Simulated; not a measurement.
**Worked sum: energy of one form of SiNF over another**

This concerns the energy of one form of SiNF over another. The value is E(A) − E(B), in meV per atom.

A: SiNF (Pmn2₁), 6 atoms in the cell; this is a structure built by hand that this text hasn't matched to a measured one.
```yaml
crystal:
  lattice:
    - [-2.90843, 0.00000, 0.00000]
    - [0.00000, 0.00000, -4.84537]
    - [0.00000, -5.02418, 0.00000]
  atoms:
    - { symbol: Si, position: [0.00000, 0.00986, 0.61003] }
    - { symbol: N, position: [0.50000, 0.17838, 0.51968] }
    - { symbol: F, position: [0.00000, 0.97843, 0.92687] }
    - { symbol: Si, position: [0.50000, 0.50986, 0.38997] }
    - { symbol: N, position: [0.00000, 0.67838, 0.48032] }
    - { symbol: F, position: [0.50000, 0.47843, 0.07313] }
```

B: SiNF (P1), 9 atoms in the cell; this is a structure built by hand that this text hasn't matched to a measured one.
```yaml
crystal:
  lattice:
    - [4.78983, 0.34357, 0.03483]
    - [2.68142, 4.85796, 0.03161]
    - [0.07992, 0.08608, 5.40615]
  atoms:
    - { symbol: Si, position: [0.03908, 0.44295, 0.22204] }
    - { symbol: Si, position: [0.28525, 0.56696, 0.66813] }
    - { symbol: Si, position: [0.62288, 0.02912, 0.45218] }
    - { symbol: N, position: [0.35749, 0.11233, 0.23008] }
    - { symbol: F, position: [0.05977, 0.61980, 0.94651] }
    - { symbol: N, position: [0.61243, 0.23966, 0.66395] }
    - { symbol: F, position: [0.69196, 0.48867, 0.15526] }
    - { symbol: F, position: [0.35377, 0.81399, 0.71510] }
    - { symbol: N, position: [0.97736, 0.68652, 0.44675] }
```

The program with PAW potentials; structures come from PBE+D3(BJ) relaxations, nuclei static, no net charge. The program runs with its default PAW set. Other levels take these structures. The lattices are those relaxed with PBE+D3(BJ), so at other levels the solids can be strained, which adds to the spread. A dispersion term (D3(BJ), or D4 for r2SCAN) was computed beside these levels and is taken off wherever the name lacks it. No phonons were computed, so neither form is shown to be dynamically stable.

Total energies of the cells in eV, at zero smearing width. They compare only within one column; the weights balance every element.

```csv
cell,atoms,weight,r2SCAN,RPBE
A: SiNF (Pmn2₁),6,+3/2,-3674.47610,-3675.65030
B: SiNF (P1),9,−1,-5507.89662,-5510.08070
```

r2SCAN: 3/2 × (-3674.47610) − (-5507.89662) = -3.818 eV; dividing by 9 atoms gives -424 meV/atom.

RPBE: 3/2 × (-3675.65030) − (-5510.08070) = -3.395 eV; dividing by 9 atoms gives -377 meV/atom.

What follows from the r2SCAN value: Against the thermal energy at 300 K, k_BT = 25.9 meV, the difference of 424.2 meV per atom is 16 k_BT. To turn the order at 1000 K, where k_BT = 86.2 meV, the higher one would need 4.9 k_B per atom more entropy.
